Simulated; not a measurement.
Antifluorite Li₂S was calculated with r²SCAN0 (plane waves, PAW).

Numerical settings: plane-wave cutoff 520 eV, 8×8×8 k mesh, Fermi–Dirac smearing 0.01 eV, scalar-relativistic PAW data made under PBE.

Cell (measured lattice):

```
CELL_PARAMETERS angstrom
      0.00000     2.85490     2.85490
      2.85490     0.00000     2.85490
      2.85490     2.85490     0.00000
ATOMIC_POSITIONS crystal
  Li 0.25000 0.25000 0.25000
  Li 0.75000 0.75000 0.75000
  S  0.00000 0.00000 0.00000
```

Question: Predict the band gap and smallest direct gap on the k points sampled.

Answer: 
- band gap: 5.31 eV (on the SCF k mesh) (indirect)
- smallest direct gap on the k points sampled: 6.36 eV

Note: cell and atoms aren't relaxed at this level (pressure -0.8 GPa).

Static lattice: no zero-point or thermal effects.

It cost very roughly 50 core-seconds of CPU time.
